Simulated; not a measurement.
## Response to strain in Ag

Start from Ag in the fcc (Cu type) structure (space group Fm-3m, No. 225; relaxed with 0.1 eV smearing).

```
CELL_PARAMETERS angstrom
      0.00000     2.07447     2.07447
      2.07447     0.00000     2.07447
      2.07447     2.07447     0.00000
ATOMIC_POSITIONS crystal
  Ag 0.00000 0.00000 0.00000
```

Cartesian axes are those of the cell as printed.

Strains are applied to the cell and any free atomic positions relax; under biaxial strain the out-of-plane vector relaxes too.

Method: PBE (PAW, no spin-orbit coupling), earlier PAW set.

Candidates:
(a) biaxial strain −1.80 %, plane normal [001], relaxed out of plane
(b) biaxial strain −4.84 %, plane normal [001], relaxed out of plane
(c) uniaxial strain ε_zz = −5.89 %

Notes on the quantities. energy relative to the base: free energy F.

Order them by energy relative to the base, highest first.

(b) biaxial strain −4.84 %, plane normal [001], relaxed out of plane (+27 meV/atom), (c) uniaxial strain ε_zz = −5.89 % (+24 meV/atom), (a) biaxial strain −1.80 %, plane normal [001], relaxed out of plane (+2.9 meV/atom)

Stability against distortions was not tested.
